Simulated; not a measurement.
Subject: the energy of one form of LiNbO3 over another. The value is E(A) − E(B), in meV per atom.

A: LiNbO3 (R-3c), 10 atoms in the cell; this is the centrosymmetric, paraelectric parent of the polar form B, held by its symmetry (without forces, but a saddle that is unstable towards B, not a minimum); spin state with PBE: run without spin, k-point mesh 8×8×8 on the run's own vectors.
```yaml
crystal:
  lattice:
    - [-2.61151, 4.52326, 0.00000]
    - [-5.22301, 0.00000, 0.00000]
    - [-2.61151, 1.50775, 4.59829]
  atoms:
    - { symbol: Li, position: [0.25000, 0.25000, 0.25000] }
    - { symbol: Li, position: [0.75000, 0.75000, 0.75000] }
    - { symbol: Nb, position: [0.50000, 0.50000, 0.50000] }
    - { symbol: Nb, position: [0.00000, 0.00000, 0.00000] }
    - { symbol: O, position: [0.13037, 0.75000, 0.75000] }
    - { symbol: O, position: [0.86963, 0.25000, 0.25000] }
    - { symbol: O, position: [0.75000, 0.36963, 0.75000] }
    - { symbol: O, position: [0.25000, 0.63037, 0.25000] }
    - { symbol: O, position: [0.36963, 0.13037, 0.75000] }
    - { symbol: O, position: [0.63037, 0.86963, 0.25000] }
```

B: LiNbO3 (R3c), 10 atoms in the cell; spin state with PBE: run without spin, k-point mesh 8×8×8 on the run's own vectors.
```yaml
crystal:
  lattice:
    - [-2.59494, 4.49457, 0.00000]
    - [-5.18988, 0.00000, 0.00000]
    - [-2.59494, 1.49819, 4.67150]
  atoms:
    - { symbol: Li, position: [0.28074, 0.28074, 0.15778] }
    - { symbol: Li, position: [0.78074, 0.78074, 0.65778] }
    - { symbol: Nb, position: [0.99950, 0.99950, 0.00150] }
    - { symbol: Nb, position: [0.49950, 0.49950, 0.50150] }
    - { symbol: O, position: [0.72016, 0.35710, 0.81314] }
    - { symbol: O, position: [0.35710, 0.10960, 0.81314] }
    - { symbol: O, position: [0.10960, 0.72016, 0.81314] }
    - { symbol: O, position: [0.60960, 0.85710, 0.31314] }
    - { symbol: O, position: [0.22016, 0.60960, 0.31314] }
    - { symbol: O, position: [0.85710, 0.22016, 0.31314] }
```

Plane-wave PAW calculations with the program, its default PAW set, cutoff 420 eV. The structures are at rest with PBE; other levels are single points on them. HSE06 runs on coarser k-point meshes, mended by the PBE difference between the two meshes. Neutral cells; Fermi-Dirac smearing of at most 0.05 eV in the solids, energies taken to zero width. The lattices are those relaxed with PBE, so at other levels the solids can be strained, which adds to the spread. A dispersion term (D3(BJ), or D4 for r2SCAN) was computed beside these levels and is taken off wherever the name lacks it. No zero-point or thermal terms. No structure search was made; lower ones may exist. No Hubbard U is applied.

Problem. Estimate the value that PBE returns for this input.

Solution. 30 meV/atom for A less B, so LiNbO3 (R3c) (B) lies lower.

Problem. How does the value move with the functional?

Solution. 
```csv
Functional,value (meV/atom),less PBE
HSE06,32,2
```

The levels shown span only 2 meV/atom, too little to tell them apart.
